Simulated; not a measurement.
Start of a relaxation of germanium (1 1 1) on zinc-blende GaP (1 1 1) (film strained to the substrate, started from cuts of the bulks and a machine-learned relaxation; slabs Ga5P5 and Ge8, which can lie off the formulas), prepared with a machine-learned potential:

```xyz
18
Lattice="3.8942 0.0000 0.0254 -1.9471 3.3725 -0.0103 1.1881 -1.1013 30.2670" Properties=species:S:1:pos:R:3 pbc="T T T"
Ga     3.1463     0.5444     2.9748
Ga    -0.8123     2.7825     6.1168
Ga     1.1175     1.6529     9.2852
Ga     3.0753     0.5359    12.4523
Ga    -0.8202     2.7889    15.5944
P      3.3955     0.5112     0.5850
P     -0.7534     2.7906     3.7178
P      1.1288     1.6568     6.9052
P      3.0623     0.5281    10.0708
P     -0.8214     2.7843    13.2101
Ge     1.1217     1.6664    16.7054
Ge     1.1205     1.6996    19.2141
Ge     3.0629     0.5774    20.2494
Ge     3.0800     0.5801    22.7750
Ge     1.1262    -0.5442    23.7908
Ge     1.0702    -0.5473    26.3389
Ge     1.0583     1.6979    27.3816
Ge     0.7056     1.6695    29.8889
```

These are PBE (plane waves to 420 eV, PAW) values and carry that method's errors. Spin–orbit coupling is left out; the runs are not spin-polarised. Its k-point mesh 7×7×1, Fermi–Dirac width 0.05 eV.

Held fixed: cell quantities a, b, gamma; free forces relaxed under 0.04 eV/Å.

**Question.** What does it relax into, and how much energy is released?

**Answer.** The energy falls by 0.325 eV, and the end has space group P1.

```xyz
18
Lattice="3.8938 0.0000 0.0635 -1.9469 3.3725 -0.0315 1.4881 -1.1209 29.5796" Properties=species:S:1:pos:R:3 pbc="T T T"
Ga     3.3815     0.5408     2.8254
Ga    -0.5643     2.7867     5.9334
Ga     1.3304     1.6628     9.1476
Ga     3.2358     0.5386    12.3659
Ga    -0.6846     2.7873    15.4752
P      3.4436     0.5401     0.4088
P     -0.5244     2.7887     3.5293
P      1.3699     1.6625     6.7449
P      3.2657     0.5387     9.9615
P     -0.6691     2.7870    13.0937
Ge     1.2489     1.6632    16.4321
Ge     1.2223     1.6644    18.8718
Ge     3.1546     0.5402    19.8194
Ge     3.1056     0.5397    22.2970
Ge     1.1437    -0.5845    23.1606
Ge     1.1045    -0.5845    25.6456
Ge     1.0898     1.6637    26.5391
Ge     1.0567     1.6673    29.0491
```
